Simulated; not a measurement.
A periodic model of molten carbon (C120): The frame is taken from the liquid, at a set temperature of 4500 K (mean kinetic temperature of the stretch 4678 K), run with the CHGNet potential and a short-range wall. The volume is set by the preparation, not predicted. It is a model cell: composition and starting density were chosen by hand, and all elements were melted together. Levels lie close to the Fermi energy in this frame, and no moments were tried. The stretch lasted under a few ps.

```xyz
120
Lattice="10.6614 0.0000 0.0000 0.0000 10.6614 0.0000 0.0000 0.0000 10.6614" Properties=species:S:1:pos:R:3 pbc="T T T"
C      4.1178     1.4252     3.1772
C      0.4477    10.6516     1.5789
C      3.3986     9.0787     8.2749
C      8.8816     1.5870     7.3903
C      6.5808     7.0831     2.6863
C      3.4500     7.6852     0.1101
C      0.1938     4.3422     3.2423
C      4.5157     0.4393     9.1585
C      5.1256     1.2819     2.2736
C      5.1812     0.7303     1.0209
C      3.3355     2.8923     5.5442
C      7.9350     4.7360     9.5842
C     10.0186     1.7988     6.9028
C      7.5442     9.0645     8.2793
C      3.3566     8.8028     9.8964
C      2.7944     7.3355     7.4729
C      0.0090     4.4989     9.7591
C      7.4890     2.2423     3.0222
C      0.4163     5.8119     0.2157
C      8.2535     2.6726     5.1850
C      7.8920     9.4947     3.1375
C      0.9768    10.2476     5.9493
C      2.9484     5.3946     6.9358
C      2.2765     2.5632     8.7557
C      0.2702     6.8219     5.3500
C      4.9118     4.9336     8.3855
C      6.5494     6.4306     5.2144
C      0.0170     2.3915     9.3402
C      0.2398     1.8200     7.9173
C      0.2004     6.7736     3.0357
C      8.8927     0.3601     8.0771
C      3.8949     1.8892     4.4521
C      2.8822     8.5333     6.9927
C      2.4840     5.3724     3.2418
C      9.2748     7.6034    10.1974
C      3.2957     6.4111     8.2556
C      9.5598     2.7069     4.7838
C      5.1459     9.0430     5.4717
C      0.6480     7.2831     0.4397
C      9.4727    10.2956     6.9661
C      9.0210     6.8937     8.8913
C      8.5367     5.3060    10.6377
C      8.7557     8.0121     2.7813
C      6.6346     3.7473     0.8547
C      1.3281     2.6794     9.8599
C      6.4920     7.3435     4.0463
C      0.8164     5.9423     5.9794
C      6.5462     4.9111     1.3036
C      9.6466     7.0372     2.8666
C      1.4724    10.2295     4.7433
C      2.4039     3.9560     4.8197
C      4.6645     0.2187     6.8615
C      0.0994     0.6086     0.0282
C      1.4722     9.3923     1.2390
C      7.9050    10.5389     8.9739
C      4.9138     2.2498     7.1719
C      2.8462     9.5799     0.2310
C      5.4827     5.6518     1.1185
C      3.1500     7.9891     1.5248
C      7.3807     5.8060     8.6675
C      7.5243     0.4569     4.6832
C     10.2361     6.3084     7.9797
C      2.3741     7.7068     4.0126
C      6.5205     1.1818     2.8066
C      1.2692    10.2587     2.5073
C      7.7666     5.9116     1.1895
C      8.0847     0.7791     9.9532
C      8.8623    10.4381     5.2882
C      8.2160     1.7725    10.4801
C      5.4128     6.4225     2.2152
C      5.1647     2.9989     8.3126
C      1.0352     5.6061     3.3112
C      6.7742     5.9498     7.5719
C      3.9944     7.3178     2.5593
C     10.5015     2.1001     5.6595
C      5.8911     0.2744     6.6321
C      9.7233     3.8850     3.7772
C      1.1282     3.0010     5.7767
C      1.6401     0.5332     3.7217
C      8.9301     8.1404     8.3736
C      3.3022     4.4419     3.9916
C      5.0935     0.1848    10.3652
C      7.4551     3.0112     4.2835
C      2.0316     5.0684     6.1168
C      8.9101    10.3467     3.9879
C     10.4555     9.7086     6.5725
C      0.2573     5.7135     9.3486
C      9.7334     4.3930     2.0153
C      4.5278     3.4579     6.3259
C      9.9532     8.2181     6.9303
C      7.7402     7.2568     2.0307
C      6.7774     8.6437     6.9982
C      5.6898     7.9807     4.8955
C      4.3078    10.0827     8.0994
C      9.8700     1.8758    10.3754
C     10.4149     8.2319     0.2169
C      6.9920     1.8999     5.4283
C      7.0759    10.6510     3.4891
C      4.4239     6.4437    10.5821
C      5.7708     3.9620     8.7749
C      0.2152     9.8540     0.6177
C      8.5656     4.1697     2.8169
C      1.4376     2.1170     7.4553
C      0.9957     3.8197    10.6183
C      2.7515     1.2371     3.2806
C      2.5521     8.8457     4.9822
C      1.2289     7.0968     4.0008
C      6.5894     7.0301     6.7420
C      3.9159     1.8728     8.7620
C      6.2126     1.7056     6.3801
C      6.1552     9.4390     6.1982
C      4.2823     5.8366     9.3102
C      3.9018     7.8068     6.2700
C      3.8916     4.3928     6.9567
C      7.6895     3.1907     2.0361
C      3.3111     6.7188     3.4366
C      1.7142     7.8528     1.2787
C      6.7100     3.5202    10.0566
C      9.9778     5.0867     0.5401
C      0.2089     6.8851     6.7822
```

Computed with PBE, scalar-relativistic without spin-orbit coupling (plane waves to 420 eV, PAW). Sampling: one k-point at (1/4, 1/4, 1/4); Fermi-Dirac width 0.1 eV; no spin polarisation. One k-point is coarse where levels lie close to the Fermi energy, as here: forces can move by some tenths of an eV/Å on a denser mesh.

What static pressure (without the ions' kinetic part) does the frame have on this sampling and cutoff?

84.4 kbar

Give the DFT forces beside those of the CHGNet potential, and the mean absolute difference of the components.


```json
[
 {"atom": "C1", "Fx": "-1.76", "Fy": "1.15", "Fz": "1.05", "Fx CHGNet": "-1.52", "Fy CHGNet": "0.28", "Fz CHGNet": "0.86"},
 {"atom": "C2", "Fx": "-2.19", "Fy": "6.97", "Fz": "3.76", "Fx CHGNet": "-2.60", "Fy CHGNet": "7.56", "Fz CHGNet": "2.77"},
 {"atom": "C3", "Fx": "0.75", "Fy": "2.61", "Fz": "2.88", "Fx CHGNet": "1.62", "Fy CHGNet": "3.10", "Fz CHGNet": "3.39"},
 {"atom": "C4", "Fx": "-6.62", "Fy": "-2.24", "Fz": "3.70", "Fx CHGNet": "-4.76", "Fy CHGNet": "-1.40", "Fz CHGNet": "2.52"},
 {"atom": "C5", "Fx": "-2.54", "Fy": "-0.30", "Fz": "1.06", "Fx CHGNet": "-1.84", "Fy CHGNet": "0.11", "Fz CHGNet": "1.25"},
 {"atom": "C6", "Fx": "5.64", "Fy": "-4.25", "Fz": "-0.21", "Fx CHGNet": "5.27", "Fy CHGNet": "-3.55", "Fz CHGNet": "0.00"},
 {"atom": "C7", "Fx": "0.32", "Fy": "2.76", "Fz": "-3.22", "Fx CHGNet": "-0.80", "Fy CHGNet": "2.19", "Fz CHGNet": "-2.56"},
 {"atom": "C8", "Fx": "-0.30", "Fy": "1.17", "Fz": "0.17", "Fx CHGNet": "-0.89", "Fy CHGNet": "1.15", "Fz CHGNet": "0.39"},
 {"atom": "C9", "Fx": "2.97", "Fy": "-1.83", "Fz": "-2.03", "Fx CHGNet": "2.76", "Fy CHGNet": "-1.02", "Fz CHGNet": "-2.05"},
 {"atom": "C10", "Fx": "-0.97", "Fy": "-1.08", "Fz": "-4.66", "Fx CHGNet": "-1.11", "Fy CHGNet": "-2.14", "Fz CHGNet": "-5.49"},
 {"atom": "C11", "Fx": "4.35", "Fy": "-1.91", "Fz": "-4.82", "Fx CHGNet": "2.74", "Fy CHGNet": "-1.50", "Fz CHGNet": "-5.75"},
 {"atom": "C12", "Fx": "-4.33", "Fy": "-0.19", "Fz": "-3.48", "Fx CHGNet": "-4.65", "Fy CHGNet": "-0.89", "Fz CHGNet": "-0.25"},
 {"atom": "C13", "Fx": "3.39", "Fy": "1.38", "Fz": "-3.19", "Fx CHGNet": "1.43", "Fy CHGNet": "1.96", "Fz CHGNet": "-2.72"},
 {"atom": "C14", "Fx": "2.28", "Fy": "-1.32", "Fz": "-0.47", "Fx CHGNet": "2.27", "Fy CHGNet": "-0.94", "Fz CHGNet": "-0.18"},
 {"atom": "C15", "Fx": "-2.16", "Fy": "-1.19", "Fz": "-2.35", "Fx CHGNet": "-1.66", "Fy CHGNet": "0.06", "Fz CHGNet": "-1.93"},
 {"atom": "C16", "Fx": "-0.04", "Fy": "-4.10", "Fz": "2.60", "Fx CHGNet": "1.62", "Fy CHGNet": "-2.40", "Fz CHGNet": "1.42"},
 {"atom": "C17", "Fx": "-0.57", "Fy": "-7.88", "Fz": "2.71", "Fx CHGNet": "0.28", "Fy CHGNet": "-2.98", "Fz CHGNet": "2.34"},
 {"atom": "C18", "Fx": "-3.94", "Fy": "1.57", "Fz": "-2.77", "Fx CHGNet": "-3.64", "Fy CHGNet": "0.65", "Fz CHGNet": "-2.40"},
 {"atom": "C19", "Fx": "2.34", "Fy": "7.18", "Fz": "-1.79", "Fx CHGNet": "1.36", "Fy CHGNet": "5.56", "Fz CHGNet": "-1.17"},
 {"atom": "C20", "Fx": "3.40", "Fy": "0.76", "Fz": "3.47", "Fx CHGNet": "1.55", "Fy CHGNet": "0.05", "Fz CHGNet": "3.46"},
 {"atom": "C21", "Fx": "6.22", "Fy": "-0.60", "Fz": "0.52", "Fx CHGNet": "3.81", "Fy CHGNet": "1.96", "Fz CHGNet": "1.25"},
 {"atom": "C22", "Fx": "-3.41", "Fy": "-2.36", "Fz": "1.72", "Fx CHGNet": "-1.63", "Fy CHGNet": "-1.10", "Fz CHGNet": "-0.21"},
 {"atom": "C23", "Fx": "4.10", "Fy": "-0.45", "Fz": "5.32", "Fx CHGNet": "4.75", "Fy CHGNet": "-0.77", "Fz CHGNet": "4.88"},
 {"atom": "C24", "Fx": "2.19", "Fy": "-3.02", "Fz": "-1.88", "Fx CHGNet": "2.77", "Fy CHGNet": "-3.35", "Fz CHGNet": "-2.71"},
 {"atom": "C25", "Fx": "-1.57", "Fy": "4.61", "Fz": "-7.66", "Fx CHGNet": "-1.23", "Fy CHGNet": "5.91", "Fz CHGNet": "-7.36"},
 {"atom": "C26", "Fx": "-1.86", "Fy": "0.73", "Fz": "-0.03", "Fx CHGNet": "-1.67", "Fy CHGNet": "0.90", "Fz CHGNet": "-1.38"},
 {"atom": "C27", "Fx": "0.19", "Fy": "2.99", "Fz": "2.30", "Fx CHGNet": "-0.42", "Fy CHGNet": "3.63", "Fz CHGNet": "2.14"},
 {"atom": "C28", "Fx": "-0.32", "Fy": "-0.67", "Fz": "-2.92", "Fx CHGNet": "-0.37", "Fy CHGNet": "-2.11", "Fz CHGNet": "-1.24"},
 {"atom": "C29", "Fx": "0.78", "Fy": "1.76", "Fz": "3.74", "Fx CHGNet": "0.91", "Fy CHGNet": "1.38", "Fz CHGNet": "4.40"},
 {"atom": "C30", "Fx": "5.47", "Fy": "-1.54", "Fz": "-0.75", "Fx CHGNet": "3.02", "Fy CHGNet": "0.03", "Fz CHGNet": "-0.63"},
 {"atom": "C31", "Fx": "-2.17", "Fy": "0.60", "Fz": "-2.75", "Fx CHGNet": "-1.43", "Fy CHGNet": "-0.54", "Fz CHGNet": "-2.53"},
 {"atom": "C32", "Fx": "-3.32", "Fy": "1.53", "Fz": "1.10", "Fx CHGNet": "-2.17", "Fy CHGNet": "1.22", "Fz CHGNet": "1.67"},
 {"atom": "C33", "Fx": "-0.45", "Fy": "4.06", "Fz": "-0.05", "Fx CHGNet": "-1.01", "Fy CHGNet": "2.16", "Fz CHGNet": "-0.06"},
 {"atom": "C34", "Fx": "3.77", "Fy": "1.87", "Fz": "0.52", "Fx CHGNet": "2.90", "Fy CHGNet": "1.87", "Fz CHGNet": "0.55"},
 {"atom": "C35", "Fx": "0.76", "Fy": "1.97", "Fz": "-2.17", "Fx CHGNet": "0.81", "Fy CHGNet": "2.07", "Fz CHGNet": "-0.73"},
 {"atom": "C36", "Fx": "-1.32", "Fy": "-3.08", "Fz": "-0.81", "Fx CHGNet": "-2.07", "Fy CHGNet": "-2.43", "Fz CHGNet": "-1.99"},
 {"atom": "C37", "Fx": "1.83", "Fy": "2.01", "Fz": "0.55", "Fx CHGNet": "0.78", "Fy CHGNet": "1.11", "Fz CHGNet": "0.04"},
 {"atom": "C38", "Fx": "-4.66", "Fy": "-3.75", "Fz": "-3.21", "Fx CHGNet": "-3.82", "Fy CHGNet": "-3.86", "Fz CHGNet": "-1.90"},
 {"atom": "C39", "Fx": "4.95", "Fy": "-1.46", "Fz": "4.54", "Fx CHGNet": "3.80", "Fy CHGNet": "-1.49", "Fz CHGNet": "2.50"},
 {"atom": "C40", "Fx": "-10.95", "Fy": "6.16", "Fz": "1.04", "Fx CHGNet": "-8.95", "Fy CHGNet": "4.59", "Fz CHGNet": "-0.91"},
 {"atom": "C41", "Fx": "0.94", "Fy": "-1.00", "Fz": "-1.19", "Fx CHGNet": "1.10", "Fy CHGNet": "-2.63", "Fz CHGNet": "-0.99"},
 {"atom": "C42", "Fx": "2.73", "Fy": "2.81", "Fz": "7.82", "Fx CHGNet": "1.29", "Fy CHGNet": "2.33", "Fz CHGNet": "4.54"},
 {"atom": "C43", "Fx": "-5.32", "Fy": "1.75", "Fz": "-2.60", "Fx CHGNet": "-3.19", "Fy CHGNet": "-0.79", "Fz CHGNet": "-2.39"},
 {"atom": "C44", "Fx": "3.97", "Fy": "-8.80", "Fz": "-0.96", "Fx CHGNet": "3.34", "Fy CHGNet": "-9.48", "Fz CHGNet": "-1.37"},
 {"atom": "C45", "Fx": "2.88", "Fy": "-0.59", "Fz": "-1.78", "Fx CHGNet": "1.31", "Fy CHGNet": "0.86", "Fz CHGNet": "-1.04"},
 {"atom": "C46", "Fx": "-1.20", "Fy": "0.02", "Fz": "3.64", "Fx CHGNet": "0.23", "Fy CHGNet": "-1.02", "Fz CHGNet": "2.36"},
 {"atom": "C47", "Fx": "8.10", "Fy": "-9.56", "Fz": "2.74", "Fx CHGNet": "6.30", "Fy CHGNet": "-9.43", "Fz CHGNet": "2.82"},
 {"atom": "C48", "Fx": "3.01", "Fy": "6.28", "Fz": "0.07", "Fx CHGNet": "3.01", "Fy CHGNet": "6.83", "Fz CHGNet": "0.27"},
 {"atom": "C49", "Fx": "-1.55", "Fy": "2.21", "Fz": "0.33", "Fx CHGNet": "-0.81", "Fy CHGNet": "2.21", "Fz CHGNet": "0.86"},
 {"atom": "C50", "Fx": "3.71", "Fy": "-0.77", "Fz": "1.39", "Fx CHGNet": "2.95", "Fy CHGNet": "-1.83", "Fz CHGNet": "2.99"},
 {"atom": "C51", "Fx": "-2.48", "Fy": "-3.99", "Fz": "9.86", "Fx CHGNet": "-0.87", "Fy CHGNet": "-2.50", "Fz CHGNet": "7.48"},
 {"atom": "C52", "Fx": "-7.48", "Fy": "-1.89", "Fz": "4.96", "Fx CHGNet": "-5.75", "Fy CHGNet": "-1.17", "Fz CHGNet": "3.34"},
 {"atom": "C53", "Fx": "-0.54", "Fy": "0.70", "Fz": "2.34", "Fx CHGNet": "-0.73", "Fy CHGNet": "-1.36", "Fz CHGNet": "3.28"},
 {"atom": "C54", "Fx": "5.19", "Fy": "-0.69", "Fz": "-0.49", "Fx CHGNet": "5.75", "Fy CHGNet": "-2.10", "Fz CHGNet": "-0.98"},
 {"atom": "C55", "Fx": "0.17", "Fy": "-3.16", "Fz": "-2.67", "Fx CHGNet": "0.10", "Fy CHGNet": "-3.48", "Fz CHGNet": "-3.52"},
 {"atom": "C56", "Fx": "3.22", "Fy": "1.39", "Fz": "-3.18", "Fx CHGNet": "3.53", "Fy CHGNet": "2.94", "Fz CHGNet": "-2.93"},
 {"atom": "C57", "Fx": "-1.67", "Fy": "1.64", "Fz": "2.66", "Fx CHGNet": "-2.08", "Fy CHGNet": "2.44", "Fz CHGNet": "0.15"},
 {"atom": "C58", "Fx": "-7.65", "Fy": "6.38", "Fz": "-2.78", "Fx CHGNet": "-7.35", "Fy CHGNet": "5.15", "Fz CHGNet": "-2.56"},
 {"atom": "C59", "Fx": "2.05", "Fy": "-1.78", "Fz": "-1.04", "Fx CHGNet": "-0.10", "Fy CHGNet": "-3.60", "Fz CHGNet": "-1.96"},
 {"atom": "C60", "Fx": "5.95", "Fy": "-2.94", "Fz": "4.44", "Fx CHGNet": "4.87", "Fy CHGNet": "-1.65", "Fz CHGNet": "3.14"},
 {"atom": "C61", "Fx": "1.24", "Fy": "0.41", "Fz": "5.05", "Fx CHGNet": "2.98", "Fy CHGNet": "0.63", "Fz CHGNet": "5.48"},
 {"atom": "C62", "Fx": "0.13", "Fy": "-0.95", "Fz": "5.63", "Fx CHGNet": "0.64", "Fy CHGNet": "-1.68", "Fz CHGNet": "5.99"},
 {"atom": "C63", "Fx": "2.87", "Fy": "1.95", "Fz": "3.04", "Fx CHGNet": "2.75", "Fy CHGNet": "2.28", "Fz CHGNet": "2.24"},
 {"atom": "C64", "Fx": "0.29", "Fy": "-1.61", "Fz": "-0.17", "Fx CHGNet": "0.71", "Fy CHGNet": "-0.98", "Fz CHGNet": "-0.03"},
 {"atom": "C65", "Fx": "0.83", "Fy": "1.06", "Fz": "2.77", "Fx CHGNet": "0.76", "Fy CHGNet": "1.70", "Fz CHGNet": "1.63"},
 {"atom": "C66", "Fx": "-0.13", "Fy": "-0.39", "Fz": "-0.82", "Fx CHGNet": "-0.37", "Fy CHGNet": "-0.23", "Fz CHGNet": "-0.86"},
 {"atom": "C67", "Fx": "-4.80", "Fy": "-14.66", "Fz": "-6.36", "Fx CHGNet": "-5.47", "Fy CHGNet": "-14.24", "Fz CHGNet": "-6.42"},
 {"atom": "C68", "Fx": "-3.34", "Fy": "1.93", "Fz": "2.44", "Fx CHGNet": "-3.65", "Fy CHGNet": "2.25", "Fz CHGNet": "2.02"},
 {"atom": "C69", "Fx": "5.08", "Fy": "14.63", "Fz": "6.36", "Fx CHGNet": "6.66", "Fy CHGNet": "14.10", "Fz CHGNet": "7.03"},
 {"atom": "C70", "Fx": "-2.65", "Fy": "4.48", "Fz": "0.34", "Fx CHGNet": "-4.49", "Fy CHGNet": "4.66", "Fz CHGNet": "1.04"},
 {"atom": "C71", "Fx": "-4.56", "Fy": "-10.39", "Fz": "-0.31", "Fx CHGNet": "-5.31", "Fy CHGNet": "-12.09", "Fz CHGNet": "-0.42"},
 {"atom": "C72", "Fx": "0.66", "Fy": "-2.46", "Fz": "-1.54", "Fx CHGNet": "2.20", "Fy CHGNet": "-2.81", "Fz CHGNet": "-0.97"},
 {"atom": "C73", "Fx": "-1.24", "Fy": "3.12", "Fz": "-2.38", "Fx CHGNet": "-1.25", "Fy CHGNet": "1.90", "Fz CHGNet": "-1.15"},
 {"atom": "C74", "Fx": "5.86", "Fy": "0.89", "Fz": "-7.29", "Fx CHGNet": "6.00", "Fy CHGNet": "-0.97", "Fz CHGNet": "-5.22"},
 {"atom": "C75", "Fx": "3.74", "Fy": "5.25", "Fz": "-3.37", "Fx CHGNet": "2.60", "Fy CHGNet": "4.67", "Fz CHGNet": "-2.92"},
 {"atom": "C76", "Fx": "6.61", "Fy": "1.47", "Fz": "-3.40", "Fx CHGNet": "4.43", "Fy CHGNet": "-0.97", "Fz CHGNet": "-1.85"},
 {"atom": "C77", "Fx": "-2.21", "Fy": "-5.48", "Fz": "4.58", "Fx CHGNet": "-1.35", "Fy CHGNet": "-3.80", "Fz CHGNet": "4.04"},
 {"atom": "C78", "Fx": "-1.12", "Fy": "-3.75", "Fz": "1.85", "Fx CHGNet": "-0.70", "Fy CHGNet": "-3.11", "Fz CHGNet": "2.28"},
 {"atom": "C79", "Fx": "2.32", "Fy": "-2.24", "Fz": "-4.52", "Fx CHGNet": "1.74", "Fy CHGNet": "-3.36", "Fz CHGNet": "-3.69"},
 {"atom": "C80", "Fx": "-2.17", "Fy": "4.92", "Fz": "-3.45", "Fx CHGNet": "-1.50", "Fy CHGNet": "5.41", "Fz CHGNet": "-4.43"},
 {"atom": "C81", "Fx": "-0.65", "Fy": "3.51", "Fz": "-6.35", "Fx CHGNet": "-1.87", "Fy CHGNet": "2.01", "Fz CHGNet": "-3.32"},
 {"atom": "C82", "Fx": "-0.11", "Fy": "3.02", "Fz": "5.45", "Fx CHGNet": "-0.40", "Fy CHGNet": "3.15", "Fz CHGNet": "5.96"},
 {"atom": "C83", "Fx": "-6.88", "Fy": "-0.89", "Fz": "-3.46", "Fx CHGNet": "-4.75", "Fy CHGNet": "-0.63", "Fz CHGNet": "-1.75"},
 {"atom": "C84", "Fx": "-6.77", "Fy": "0.02", "Fz": "-5.87", "Fx CHGNet": "-5.70", "Fy CHGNet": "0.13", "Fz CHGNet": "-4.98"},
 {"atom": "C85", "Fx": "0.59", "Fy": "-2.71", "Fz": "-1.95", "Fx CHGNet": "-0.08", "Fy CHGNet": "-3.19", "Fz CHGNet": "-1.68"},
 {"atom": "C86", "Fx": "11.32", "Fy": "-8.45", "Fz": "-1.90", "Fx CHGNet": "8.74", "Fy CHGNet": "-7.66", "Fz CHGNet": "-0.43"},
 {"atom": "C87", "Fx": "0.82", "Fy": "3.09", "Fz": "-5.06", "Fx CHGNet": "0.70", "Fy CHGNet": "1.81", "Fz CHGNet": "-5.11"},
 {"atom": "C88", "Fx": "3.00", "Fy": "3.34", "Fz": "-0.42", "Fx CHGNet": "2.41", "Fy CHGNet": "2.03", "Fz CHGNet": "-2.60"},
 {"atom": "C89", "Fx": "-4.73", "Fy": "-5.36", "Fz": "-3.11", "Fx CHGNet": "-3.88", "Fy CHGNet": "-5.44", "Fz CHGNet": "-2.85"},
 {"atom": "C90", "Fx": "0.86", "Fy": "3.17", "Fz": "2.71", "Fx CHGNet": "0.72", "Fy CHGNet": "0.63", "Fz CHGNet": "2.34"},
 {"atom": "C91", "Fx": "0.22", "Fy": "-3.83", "Fz": "-2.24", "Fx CHGNet": "1.20", "Fy CHGNet": "-3.21", "Fz CHGNet": "-2.64"},
 {"atom": "C92", "Fx": "4.29", "Fy": "-4.82", "Fz": "6.82", "Fx CHGNet": "3.91", "Fy CHGNet": "-4.28", "Fz CHGNet": "6.38"},
 {"atom": "C93", "Fx": "0.80", "Fy": "-1.15", "Fz": "-3.62", "Fx CHGNet": "-0.31", "Fy CHGNet": "-0.68", "Fz CHGNet": "-2.77"},
 {"atom": "C94", "Fx": "-1.40", "Fy": "3.02", "Fz": "-0.72", "Fx CHGNet": "-1.03", "Fy CHGNet": "2.48", "Fz CHGNet": "-0.71"},
 {"atom": "C95", "Fx": "-1.61", "Fy": "-3.92", "Fz": "2.37", "Fx CHGNet": "-1.37", "Fy CHGNet": "-3.26", "Fz CHGNet": "0.49"},
 {"atom": "C96", "Fx": "-5.07", "Fy": "1.06", "Fz": "-2.91", "Fx CHGNet": "-4.42", "Fy CHGNet": "2.08", "Fz CHGNet": "-2.32"},
 {"atom": "C97", "Fx": "8.06", "Fy": "0.03", "Fz": "-8.22", "Fx CHGNet": "6.93", "Fy CHGNet": "-1.02", "Fz CHGNet": "-7.34"},
 {"atom": "C98", "Fx": "-3.15", "Fy": "0.18", "Fz": "-1.61", "Fx CHGNet": "-2.65", "Fy CHGNet": "-0.59", "Fz CHGNet": "-2.39"},
 {"atom": "C99", "Fx": "-0.53", "Fy": "-1.30", "Fz": "-0.47", "Fx CHGNet": "0.38", "Fy CHGNet": "-1.25", "Fz CHGNet": "0.42"},
 {"atom": "C100", "Fx": "5.00", "Fy": "1.97", "Fz": "7.08", "Fx CHGNet": "4.67", "Fy CHGNet": "1.77", "Fz CHGNet": "6.53"},
 {"atom": "C101", "Fx": "-5.06", "Fy": "-6.34", "Fz": "-10.83", "Fx CHGNet": "-4.02", "Fy CHGNet": "-5.48", "Fz CHGNet": "-9.24"},
 {"atom": "C102", "Fx": "2.64", "Fy": "-0.63", "Fz": "-3.84", "Fx CHGNet": "2.40", "Fy CHGNet": "-0.41", "Fz CHGNet": "-4.17"},
 {"atom": "C103", "Fx": "5.80", "Fy": "3.59", "Fz": "1.13", "Fx CHGNet": "4.81", "Fy CHGNet": "3.53", "Fz CHGNet": "0.79"},
 {"atom": "C104", "Fx": "0.76", "Fy": "-0.65", "Fz": "-0.59", "Fx CHGNet": "1.06", "Fy CHGNet": "-0.72", "Fz CHGNet": "-1.01"},
 {"atom": "C105", "Fx": "-0.22", "Fy": "-0.49", "Fz": "3.41", "Fx CHGNet": "0.12", "Fy CHGNet": "0.86", "Fz CHGNet": "1.87"},
 {"atom": "C106", "Fx": "0.05", "Fy": "0.37", "Fz": "-2.37", "Fx CHGNet": "-1.21", "Fy CHGNet": "0.81", "Fz CHGNet": "-1.58"},
 {"atom": "C107", "Fx": "-8.35", "Fy": "-0.58", "Fz": "2.58", "Fx CHGNet": "-8.05", "Fy CHGNet": "-0.88", "Fz CHGNet": "2.89"},
 {"atom": "C108", "Fx": "0.80", "Fy": "0.24", "Fz": "-3.16", "Fx CHGNet": "1.10", "Fy CHGNet": "0.71", "Fz CHGNet": "-2.71"},
 {"atom": "C109", "Fx": "0.47", "Fy": "0.98", "Fz": "-0.02", "Fx CHGNet": "-0.02", "Fy CHGNet": "2.39", "Fz CHGNet": "-0.13"},
 {"atom": "C110", "Fx": "-7.10", "Fy": "-5.17", "Fz": "7.64", "Fx CHGNet": "-6.71", "Fy CHGNet": "-2.70", "Fz CHGNet": "6.96"},
 {"atom": "C111", "Fx": "1.08", "Fy": "7.99", "Fz": "2.29", "Fx CHGNet": "1.17", "Fy CHGNet": "6.61", "Fz CHGNet": "1.19"},
 {"atom": "C112", "Fx": "-2.04", "Fy": "1.88", "Fz": "-3.26", "Fx CHGNet": "-2.16", "Fy CHGNet": "2.43", "Fz CHGNet": "-2.21"},
 {"atom": "C113", "Fx": "0.24", "Fy": "2.28", "Fz": "-2.12", "Fx CHGNet": "-0.34", "Fy CHGNet": "1.89", "Fz CHGNet": "-0.92"},
 {"atom": "C114", "Fx": "4.05", "Fy": "6.46", "Fz": "7.00", "Fx CHGNet": "3.40", "Fy CHGNet": "6.06", "Fz CHGNet": "7.14"},
 {"atom": "C115", "Fx": "-1.15", "Fy": "1.03", "Fz": "-0.61", "Fx CHGNet": "0.16", "Fy CHGNet": "1.69", "Fz CHGNet": "0.09"},
 {"atom": "C116", "Fx": "-6.41", "Fy": "-2.00", "Fz": "4.42", "Fx CHGNet": "-4.25", "Fy CHGNet": "-2.25", "Fz CHGNet": "3.20"},
 {"atom": "C117", "Fx": "-2.20", "Fy": "1.90", "Fz": "0.38", "Fx CHGNet": "-0.62", "Fy CHGNet": "2.94", "Fz CHGNet": "1.92"},
 {"atom": "C118", "Fx": "1.90", "Fy": "2.35", "Fz": "-1.19", "Fx CHGNet": "3.37", "Fy CHGNet": "4.49", "Fz CHGNet": "-1.01"},
 {"atom": "C119", "Fx": "-6.00", "Fy": "-2.92", "Fz": "1.97", "Fx CHGNet": "-4.33", "Fy CHGNet": "-3.47", "Fz CHGNet": "2.84"},
 {"atom": "C120", "Fx": "-5.08", "Fy": "2.94", "Fz": "7.08", "Fx CHGNet": "-5.55", "Fy CHGNet": "4.54", "Fz CHGNet": "5.89"}
]
```
(forces in eV/Å)
Mean absolute difference 0.847 eV/Å against an r.m.s. DFT component of 3.83 eV/Å.
